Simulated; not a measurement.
Step 3 of the relaxation of O vacancy + Sc on the Hf site + Sc on the Hf site in monoclinic HfO2, charge 0: positions (Å) and forces (eV/Å). Method: PBE, PAW (plane waves to 420 eV). 2×2×2 shifted k-points, no spin polarisation. The relaxation began from host sites, with small random moves.

```
95
Lattice="10.3230 0.0000 0.0034 0.0000 10.4240 0.0000 -1.8001 0.0000 10.5525" Properties=species:S:1:pos:R:3:forces:R:3 pbc="T T T"
Hf     1.2414     0.2334     1.1230    0.0397    0.0857   -0.0490
Sc     0.8926     2.5324     3.6431    0.2097    0.3983   -0.1598
Hf     3.4991     2.8228     1.5354   -0.0905   -0.0338    0.0306
Hf     3.0440     5.0208     4.1804   -0.0352   -0.1588    0.0169
O     -0.0192     1.5828     1.9948   -0.1232   -0.0482   -0.0591
O      1.4944     3.9235     5.1593    0.0047   -0.0196    0.0558
O      1.9223     3.9803     2.4916   -0.0581   -0.0738    0.0808
O      2.4333     1.2791     2.7344    0.0080   -0.0657   -0.0288
O      2.8183     1.3407     0.1170    0.0284   -0.0002    0.0075
O      4.2351     3.5167     3.4347    0.0811   -0.0156    0.0116
O      4.7004     4.3119     0.7827    0.0275    0.0141   -0.0260
Hf     0.3669     0.1195     6.5197    0.1289    0.1213   -0.1520
Hf    -0.1077     2.3943     9.0034    0.1146   -0.0067   -0.0071
Hf     2.5466     2.8431     6.7795    0.0109    0.0097    0.0655
Hf     2.1428     4.9879     9.4526   -0.0250    0.0332    0.0592
O     -1.3185     0.9307     9.7698   -0.0779   -0.0265    0.0353
O     -0.8427     1.7002     7.0454   -0.1949    0.0951    0.0725
O      0.5484     3.8681    10.4146    0.0049    0.0189   -0.0108
O      0.9894     3.9439     7.7797   -0.0037   -0.0023   -0.0610
O      1.4860     1.2462     8.0500    0.0203    0.0844    0.0143
O      1.5816     1.3010     5.3026    0.1453    0.0353    0.0757
O      3.3172     3.5003     8.6788    0.0370   -0.0354   -0.0279
O      3.8050     4.3190     6.0846   -0.0082   -0.0127    0.0351
Hf     1.2359     5.4479     1.0998    0.0844   -0.0895    0.0081
Hf     0.7451     7.6266     3.7312    0.0821   -0.0106    0.1007
Hf     3.4734     8.0342     1.5580    0.0737    0.0598   -0.0320
Hf     2.9863    10.2105     4.1644    0.1031    0.0589    0.0219
O     -0.4132     6.1060     4.4653    0.0547    0.0419   -0.0062
O      0.0189     6.9177     1.8407   -0.0042    0.0345    0.0150
O      1.3986     9.0967     5.1798   -0.0051   -0.0528   -0.0404
O      1.8766     9.1714     2.5296   -0.0442   -0.0305    0.0113
O      2.3607     6.4993     2.7655   -0.0434    0.0581   -0.0030
O      2.8285     6.5457     0.1287   -0.0758   -0.0430   -0.0109
O      4.2096     8.7129     3.4562   -0.0536   -0.0149   -0.0239
O      4.6843     9.5360     0.8287   -0.0017    0.0340   -0.0544
Hf     0.3477     5.4458     6.3601    0.0234   -0.0848    0.0301
Hf    -0.1153     7.5795     9.0270    0.0718    0.1091   -0.0213
Hf     2.6139     8.0196     6.8268   -0.0501    0.1675    0.0209
Hf     2.1557    10.1963     9.5032   -0.0615   -0.0813   -0.0793
O     -1.3231     6.1066     9.7498   -0.0281   -0.0239    0.0425
O     -0.8381     6.9684     7.0905    0.0171    0.0123    0.0138
O      0.5474     9.0697    10.4463   -0.0234   -0.0034    0.0284
O      1.0213     9.1401     7.8434    0.0183   -0.1255    0.1052
O      1.4760     6.4771     8.0440   -0.0260   -0.0266    0.0047
O      1.9378     6.5826     5.4032   -0.0422   -0.0396   -0.0384
O      3.3479     8.7076     8.7352    0.0879   -0.0592   -0.0240
O      3.7428     9.5576     6.0875   -0.0554    0.0226   -0.0335
Hf     6.4202     0.2279     1.1092   -0.1185   -0.0553    0.0275
Hf     5.9477     2.3802     3.7427   -0.0948   -0.0161   -0.0199
Hf     8.6525     2.7870     1.5848    0.0831    0.0483    0.1359
Hf     8.2027     4.9671     4.1811   -0.0364    0.0658   -0.0560
O      4.6963     0.9162     4.4896    0.0168    0.0217   -0.0154
O      5.2107     1.7185     1.8357   -0.0114    0.0206    0.0138
O      6.6071     3.8816     5.1605    0.0095   -0.0103   -0.0193
O      7.0627     3.9369     2.5199    0.0409   -0.0710   -0.0289
O      7.5126     1.2420     2.7569    0.0686    0.0232    0.0177
O      8.0027     1.3400     0.1237    0.0008   -0.0065   -0.0191
O      9.3688     3.4267     3.5029    0.0130   -0.0946    0.0155
O      9.8660     4.2728     0.8154   -0.0582   -0.0382   -0.0173
Hf     5.4914     0.2326     6.3723   -0.1109    0.0047   -0.1016
Hf     5.0397     2.3952     9.0079   -0.0411   -0.0439   -0.0626
Hf     7.7335     2.8251     6.8037    0.2445   -0.0421   -0.0567
Hf     7.2887     4.9712     9.4619   -0.0271    0.0214   -0.0356
O      3.8526     0.9040     9.7638    0.0689    0.0432    0.0315
O      4.2559     1.7081     7.0996   -0.0088    0.0142    0.0186
O      5.7012     3.8665    10.4307    0.0380    0.0030   -0.0174
O      6.1644     3.9485     7.7944   -0.0716    0.0432    0.0461
O      6.6209     1.2800     8.0270   -0.0315    0.0086    0.0158
O      7.0622     1.3519     5.3856    0.0155   -0.0003    0.0409
O      8.4977     3.4881     8.7069   -0.0297    0.0290   -0.0299
O      8.9414     4.3402     6.0918   -0.0108   -0.0261    0.0626
Hf     6.4174     5.4285     1.1015   -0.0707    0.0479   -0.0118
Hf     5.9488     7.5818     3.7318   -0.0163    0.1147   -0.0194
Hf     8.6446     8.0673     1.5457   -0.0730   -0.0207    0.0398
Sc     8.0074    10.1326     4.1246   -0.2573   -0.3014    0.0787
O      4.7616     6.1117     4.4946   -0.0430   -0.0086    0.0105
O      5.1817     6.9055     1.8393   -0.0029   -0.0280    0.0418
O      6.5514     9.0644     5.1639    0.0694    0.0844   -0.0479
O      6.9955     9.1114     2.4858    0.0789    0.0567    0.0582
O      7.5389     6.4655     2.7638    0.0080   -0.0057   -0.0052
O      7.9983     6.5481     0.1233    0.0208    0.0312    0.0089
O      9.3998     8.7990     3.4056    0.0585   -0.0074   -0.0515
O      9.8624     9.5086     0.7557    0.0669   -0.0173    0.0165
Hf     5.5269     5.4450     6.3797    0.0305   -0.0765    0.0092
Hf     5.0819     7.5929     9.0202   -0.1010    0.0391    0.0366
Hf     7.7717     8.0860     6.7792   -0.0256    0.0500   -0.0501
Hf     7.2976    10.2173     9.4500   -0.0030   -0.0677   -0.0025
O      3.8624     6.1046     9.7486    0.0254   -0.0025   -0.0144
O      4.3200     6.9327     7.1230    0.0031   -0.0242   -0.0435
O      5.7155     9.0931    10.4237    0.0236   -0.0118   -0.0153
O      6.1703     9.1671     7.7831    0.0458    0.0099    0.0388
O      6.6708     6.4891     8.0355   -0.0155   -0.0382   -0.0073
O      7.1075     6.5685     5.4009    0.0053   -0.0516   -0.0092
O      8.5345     8.7638     8.6624    0.0258    0.0373   -0.0150
O      8.9798     9.6224     5.9613   -0.1496   -0.0626   -0.0072
```

The cell's energy here lies 0.041 eV above the relaxed end, reached after 7 steps.
